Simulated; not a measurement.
Functionals compared on H2O on monolayer 1H WS2, one in a 3x3 cell, started at the site 'over W at depth 1.6 Å', in the program (plane waves, PAW). The structure was relaxed with PBE; the other rows are single points on it, each with its references at the same level. Cutoff 420 eV (500 eV for r2SCAN). All four functionals used the mesh 2x2x1.

Host crystal: monolayer 1H WS2, with a band gap (PBE, scalar-relativistic without spin-orbit coupling).

Set-up: 30 atoms; mesh 2x2x1; 0.01 eV smearing; dipole correction on; 1 atoms held, the rest relaxed; no symmetry held; no spin, no spin-orbit, no U, no dispersion correction. At the end no host atom lies within bonding distance. In PBE it is, or lies within 0.03 eV of, the lowest of the starts that converged. These notes are the PBE run's. Adsorption energies are against H2O(g). A negative adsorption energy means that the adsorbate is more stable on the surface than in its reference.

```
functional  adsorption energy (eV)          rough cost of the single point
----------  ----------------------  --------------------------------------
PBE                          -0.04                                       –
RPBE                          0.00  about 40 core-seconds (a rough figure)
r2SCAN                       -0.06                roughly 110 core-seconds
HSE06                            ?          around 30 core-minutes (rough)
```

Q: Some entries are withheld; supply them.

A: 
- HSE06, adsorption energy (eV): -0.03

The program is a quantum-chemistry and plane-wave code.
